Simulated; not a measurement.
Consider this model of amorphous Si16O24C12H32.

```yaml
crystal:
  lattice:
    - [10.74911, 0.00000, 0.00000]
    - [0.00000, 10.74911, 0.00000]
    - [0.00000, 0.00000, 10.74911]
  atoms:
    - { symbol: Si, position: [0.70947, 0.58401, 0.61506] }
    - { symbol: Si, position: [0.85344, 0.72749, 0.38852] }
    - { symbol: Si, position: [0.91196, 0.14832, 0.52314] }
    - { symbol: Si, position: [0.35645, 0.05267, 0.16295] }
    - { symbol: Si, position: [0.96326, 0.67733, 0.10954] }
    - { symbol: Si, position: [0.25181, 0.23060, 0.80367] }
    - { symbol: Si, position: [0.36659, 0.83685, 0.11355] }
    - { symbol: Si, position: [0.66692, 0.28620, 0.60331] }
    - { symbol: Si, position: [0.86774, 0.65331, 0.75524] }
    - { symbol: Si, position: [0.55953, 0.06785, 0.73205] }
    - { symbol: Si, position: [0.75449, 0.19953, 0.25875] }
    - { symbol: Si, position: [0.41955, 0.21783, 0.27964] }
    - { symbol: Si, position: [0.83223, 0.02949, 0.07522] }
    - { symbol: Si, position: [0.61618, 0.89816, 0.96360] }
    - { symbol: Si, position: [0.00657, 0.77728, 0.63276] }
    - { symbol: Si, position: [0.61943, 0.43127, 0.20515] }
    - { symbol: O, position: [0.15281, 0.25112, 0.91642] }
    - { symbol: O, position: [0.76325, 0.60923, 0.45917] }
    - { symbol: O, position: [0.66649, 0.43782, 0.62436] }
    - { symbol: O, position: [0.28815, 0.61027, 0.49560] }
    - { symbol: O, position: [0.80279, 0.17648, 0.11050] }
    - { symbol: O, position: [0.41176, 0.05747, 0.69400] }
    - { symbol: O, position: [0.96828, 0.74853, 0.48380] }
    - { symbol: O, position: [0.19507, 0.79702, 0.92434] }
    - { symbol: O, position: [0.72977, 0.34973, 0.27358] }
    - { symbol: O, position: [0.88402, 0.75673, 0.99892] }
    - { symbol: O, position: [0.49080, 0.83193, 0.01585] }
    - { symbol: O, position: [0.91179, 0.31694, 0.91435] }
    - { symbol: O, position: [0.90292, 0.01098, 0.59309] }
    - { symbol: O, position: [0.81238, 0.24706, 0.58623] }
    - { symbol: O, position: [0.59239, 0.24555, 0.47717] }
    - { symbol: O, position: [0.70156, 0.95171, 0.07883] }
    - { symbol: O, position: [0.92687, 0.52766, 0.08206] }
    - { symbol: O, position: [0.70673, 0.80673, 0.87919] }
    - { symbol: O, position: [0.89264, 0.68458, 0.25099] }
    - { symbol: O, position: [0.92412, 0.97851, 0.19000] }
    - { symbol: O, position: [0.58479, 0.01577, 0.87239] }
    - { symbol: O, position: [0.67610, 0.48704, 0.07635] }
    - { symbol: O, position: [0.59972, 0.54762, 0.31296] }
    - { symbol: O, position: [0.60868, 0.21497, 0.72551] }
    - { symbol: C, position: [0.87575, 0.12629, 0.35617] }
    - { symbol: C, position: [0.20911, 0.77632, 0.03948] }
    - { symbol: C, position: [0.93784, 0.02886, 0.30457] }
    - { symbol: C, position: [0.12452, 0.72579, 0.12544] }
    - { symbol: C, position: [0.79292, 0.71211, 0.91232] }
    - { symbol: C, position: [0.46535, 0.35828, 0.18168] }
    - { symbol: C, position: [0.16544, 0.71879, 0.65847] }
    - { symbol: C, position: [0.00118, 0.95250, 0.66225] }
    - { symbol: C, position: [0.46029, 0.24286, 0.45149] }
    - { symbol: C, position: [0.31587, 0.08524, 0.77842] }
    - { symbol: C, position: [0.25268, 0.16093, 0.26094] }
    - { symbol: C, position: [0.23119, 0.66146, 0.57356] }
    - { symbol: H, position: [0.28057, 0.00354, 0.82820] }
    - { symbol: H, position: [0.45769, 0.33061, 0.08346] }
    - { symbol: H, position: [0.86744, 0.27525, 0.98288] }
    - { symbol: H, position: [0.98833, 0.96794, 0.76291] }
    - { symbol: H, position: [0.43226, 0.54449, 0.84489] }
    - { symbol: H, position: [0.74103, 0.63434, 0.95355] }
    - { symbol: H, position: [0.93855, 0.53699, 0.78542] }
    - { symbol: H, position: [0.76849, 0.49710, 0.07899] }
    - { symbol: H, position: [0.22003, 0.12050, 0.34893] }
    - { symbol: H, position: [0.36034, 0.11199, 0.03641] }
    - { symbol: H, position: [0.20297, 0.73333, 0.75323] }
    - { symbol: H, position: [0.85946, 0.30670, 0.84149] }
    - { symbol: H, position: [0.29429, 0.34435, 0.73738] }
    - { symbol: H, position: [0.59293, 0.65900, 0.61529] }
    - { symbol: H, position: [0.06431, 0.27380, 0.90381] }
    - { symbol: H, position: [0.41771, 0.33242, 0.47857] }
    - { symbol: H, position: [0.39395, 0.43055, 0.19698] }
    - { symbol: H, position: [0.76676, 0.83369, 0.38443] }
    - { symbol: H, position: [0.00915, 0.97657, 0.35546] }
    - { symbol: H, position: [0.96198, 0.48484, 0.01037] }
    - { symbol: H, position: [0.62669, 0.99403, 0.63740] }
    - { symbol: H, position: [0.63370, 0.13342, 0.26763] }
    - { symbol: H, position: [0.16056, 0.71259, 0.22005] }
    - { symbol: H, position: [0.68958, 0.58031, 0.39268] }
    - { symbol: H, position: [0.40421, 0.60621, 0.86201] }
    - { symbol: H, position: [0.03852, 0.19957, 0.54808] }
    - { symbol: H, position: [0.53825, 0.61166, 0.29395] }
    - { symbol: H, position: [0.41549, 0.16981, 0.50742] }
    - { symbol: H, position: [0.09296, 0.99223, 0.63885] }
    - { symbol: H, position: [0.17896, 0.21386, 0.21497] }
    - { symbol: H, position: [0.90001, 0.02333, 0.95661] }
    - { symbol: H, position: [0.40560, 0.75847, 0.22422] }
```

Methods: PBE, scalar-relativistic without spin-orbit coupling; r2SCAN, scalar-relativistic without spin-orbit coupling; HSE06, scalar-relativistic without spin-orbit coupling. Neutral PBE cell, which sets geometry, pressure and energy: sampling: a 2×2×2 Γ-centred mesh; Fermi-Dirac width 0.02 eV; no spin polarisation. Exact exchange is cut at the faces of this 11 Å cell, which leaves hybrid gaps a finite-size error.

Preparation: random packing, a CHGNet melt and quench, and a DFT relaxation. O atoms were pushed apart during the dynamics, to hinder bonds among them. The hot cell started wider than the set density and was brought back towards it in steps. It is the lowest in DFT energy of 2 quenches. It is a model cell: composition and starting density were chosen by hand, and all elements were melted together. No dispersion term was used. The quench was far faster than any real one, so the model tends to hold more defects than a real film. Values belong to this one cell and scatter from quench to quench. The volume was held where the preparation left it. The cell holds free molecules (1 H2). Cycles of charging lowered its energy after that relaxation.

Task: Give the pressure, the energy against reference phases and the spacing of the highest filled and lowest empty levels.

Result: 
The pressure on a 2×2×2 Γ-centred mesh comes out as -0.59 GPa, the largest force and stress component on that mesh (the relaxation ran on the zone centre alone) comes out as 0.04 eV/Å and 0.9 GPa and the energy relative to CH4 gas + alpha cristobalite + 6H silicon carbide (lowest mix at this level among the phases computed, not always the ambient ones) is 45.1 kJ/mol-atom. The level gap on a 2×2×2 Γ-centred mesh (PBE) is 2.22 eV and the level gap at the zone centre (PBE) is 2.26 eV. The level gap at the zone centre (r2SCAN) comes out as 2.59 eV and the level gap at the zone centre (HSE06) is 3.37 eV. The distance between the nearest levels spread over more than a fifth of the atoms or a third of the atoms of their main element (six at least) (PBE, zone centre) is 2.32 eV.

Task: At PBE and the zone centre, how localised are the states just below and above the Fermi level (participation number: the atoms over which a state spreads)?

Result: The highest filled state is spread over 5.7 atoms' worth, largest on O24, with weights by element (charge in smoothed Voronoi cells) O 0.43, Si 0.25, C 0.21. The lowest empty state is spread over 14.0 atoms' worth, largest on C52, with weights by element (charge in smoothed Voronoi cells) C 0.31, Si 0.30, O 0.22.

At PBE the levels at the filled edge of the gap are localised (band-tail or defect states).

Neighbours within Si-Si 2.60 Å, Si-O 1.98 Å, Si-C 2.19 Å, Si-H 1.72 Å, O-O 1.58 Å, O-C 1.66 Å, O-H 1.22 Å, C-C 1.78 Å, C-H 1.32 Å, H-H 0.90 Å count as bonded. Two cations that share two anions don't count as bonded, nor two that share one unless they lie closer than Si-Si 2.38 Å, Si-C 2.00 Å, C-C 1.63 Å.

Added carriers, by PBE, scalar-relativistic without spin-orbit coupling on the zone centre alone. Charged cells keep the cell fixed and stand in a uniform background, with no image correction, at a width of 0.01 eV; where the count is odd the moment is locked at 1 μB, unless the neutral cell bore moments. Each starts from the undistorted neutral geometry alone. PBE's self-interaction favours spread-out carriers, so it can miss traps that a hybrid finds.

Task: What happens at PBE when the cell takes an extra electron and the atoms relax?

Result: Relaxation lowers the charged cell by 0.89 eV. The largest moves are Si1 1.08 Å, H57 0.93 Å, H77 0.91 Å, H64 0.67 Å. The level that holds the added charge spreads over 4.6 atoms' worth, most on Si1 (weight 0.44): a localised (trapped) carrier, which neighbours of that atom can share. Bonds broken: Si1-O18. Made neutral again at that geometry, the cell lies +1.84 eV from the neutral start (a closed shell was imposed there, with levels 0.09 eV apart, so this is an upper bound).

Task: What happens at PBE when the cell takes a hole and the atoms relax?

Result: Relaxation lowers the charged cell by 0.67 eV. The largest moves are H65 1.82 Å, Si6 1.35 Å, O17 1.14 Å, H53 0.83 Å. The level that was emptied spreads over 5.7 atoms' worth, most on C50 (weight 0.36): a localised (trapped) carrier, which neighbours of that atom can share. Bonds formed: Si6-H62. Made neutral again at that geometry, the cell lies +0.62 eV from the neutral start.

Ahead of the cycles of charging, a PBE run started with 1 μB on atoms that lack a bond or may hold spare charge lost its moments; other starts weren't tried.
